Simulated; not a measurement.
Time series of an NVE run of composition Si15P, cell Si60P4, held well above this temperature first [in the run: it was liquid; density 2.47 g/cm³]. The numbers are results of PBE (plane waves, PAW), not measurements. Free energies are counted from the first row's. On the run's last frame a denser k-mesh moved the forces by 0.103 eV/Å rms, the static pressure by 0.07 GPa and the free energy by 10 meV/atom, which is about how far such values are converged.

```tsv
t (fs)	F − F0 (eV)	E_kin (eV)	P (GPa)
0.0	0.000	14.996	1.24
126.0	-0.693	15.690	-0.69
252.0	-0.348	15.344	1.38
378.0	0.447	14.548	-0.23
504.0	-0.176	15.181	-0.73
630.0	1.339	13.664	0.89
756.0	0.285	14.713	0.09
882.0	-2.079	17.072	1.06
1008.0	-1.499	16.499	-0.81
1134.0	0.005	14.991	-0.25
1260.0	-0.984	15.984	0.16
1386.0	-0.444	15.442	1.18
1512.0	-1.003	16.003	0.42
1638.0	-0.113	15.110	0.75
1764.0	-1.246	16.242	-0.46
1890.0	1.284	13.723	0.27
2016.0	-0.426	15.425	0.11
2142.0	-0.776	15.773	-0.43
2268.0	-0.667	15.665	-0.28
2394.0	-1.898	16.890	-0.04
2520.0	0.697	14.308	0.64
2646.0	-0.440	15.436	0.18
2772.0	-0.190	15.189	-0.17
2898.0	-0.406	15.407	-0.50
3024.0	1.090	13.910	2.27
3150.0	0.580	14.420	1.30
3276.0	-1.186	16.185	-0.61
3402.0	-1.261	16.261	-0.63
3528.0	-2.513	17.507	-0.04
3654.0	0.634	14.373	1.37
3780.0	-1.168	16.171	0.24
3906.0	-0.900	15.900	-0.74
4032.0	-0.771	15.765	-1.17
4158.0	-0.236	15.232	0.85
4284.0	0.557	14.448	0.45
4410.0	1.384	13.618	0.26
4536.0	0.086	14.923	-0.07
4662.0	-0.954	15.957	-0.15
4788.0	-1.178	16.181	1.03
4914.0	-0.470	15.468	-0.09
5040.0	-2.381	17.375	0.90
5166.0	-0.954	15.950	0.69
5292.0	-1.030	16.024	0.54
5418.0	0.020	14.985	1.05
5544.0	-1.001	16.001	-1.29
5670.0	-0.560	15.559	0.38
5796.0	-0.500	15.495	0.42
5922.0	-0.872	15.868	1.41
6048.0	1.173	13.832	-0.62
6174.0	-0.680	15.675	-0.56
6300.0	-1.229	16.224	-0.11
6426.0	-0.732	15.731	0.29
6552.0	-1.332	16.336	-0.24
6678.0	-0.865	15.862	-1.06
6804.0	-1.538	16.537	-0.23
6930.0	0.391	14.608	-0.27
7056.0	-0.542	15.543	1.19
7182.0	-0.957	15.962	-0.42
7308.0	-0.521	15.523	0.29
7434.0	-0.476	15.470	0.47
7560.0	-0.929	15.931	0.30
7686.0	0.550	14.452	0.41
7812.0	-1.334	16.326	-1.06
7938.0	0.350	14.651	-0.12
8064.0	-0.665	15.664	-1.05
8190.0	-2.106	17.099	-0.18
8316.0	1.123	13.881	-0.44
8442.0	-0.461	15.462	0.35
```

### Question
Estimate the mean temperature and pressure of the run and judge its energy conservation.

### Answer
With 3N − 3 = 189 degrees of freedom, T = 2⟨E_kin⟩/((3N − 3)k_B) = 1887 ± 5 K over all steps; mean pressure 0.13 ± 0.04 GPa; F + E_kin drifts by 0.00 meV/atom per ps, negligible against the kinetic energy.
